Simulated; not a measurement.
## Se, pressure series

The reference is Se (space group P3_121, No. 152; a = 4.529 Å, c = 5.042 Å; made of chains).

Cell and atoms are relaxed at each pressure.

All numbers come from Kohn–Sham DFT with the PBE functional, run with PAW and 420 eV plane waves, no SOC, earlier PAW set.

```tsv
change	band gap	c/a ratio	density	shortest interatomic distance
base	1.04 eV	1.113	4.39 g/cm³	4.536 bohr
pressure 0.9 GPa	0.74 eV	1.194	4.91 g/cm³	4.575 bohr
pressure 2.1 GPa	0.54 eV	1.246	5.26 g/cm³	4.604 bohr
pressure 4.5 GPa	0.29 eV	1.305	5.69 g/cm³	4.636 bohr
pressure 15 GPa	zero	1.415	6.66 g/cm³	4.676 bohr
pressure 22.5 GPa	zero	1.458	7.11 g/cm³	4.677 bohr
pressure 30 GPa	zero	1.502	7.51 g/cm³	4.687 bohr
```

The mesh was chosen for an insulator and is coarse for the gapless case. From pressure 4.5 GPa on, the c/a ratios lie over 15 % from the base's, so the cell there is far from its starting form. Load acts through the strain it causes; cell and atoms are relaxed under it. Stability against distortions was not tested. Competing high-pressure phases were not computed. No dispersion term is included, though the crystal is made of layers, chains or molecules, so its spacings can come out too wide. The zero or small gap of Se at 4.5 GPa and above can change with the level of theory.
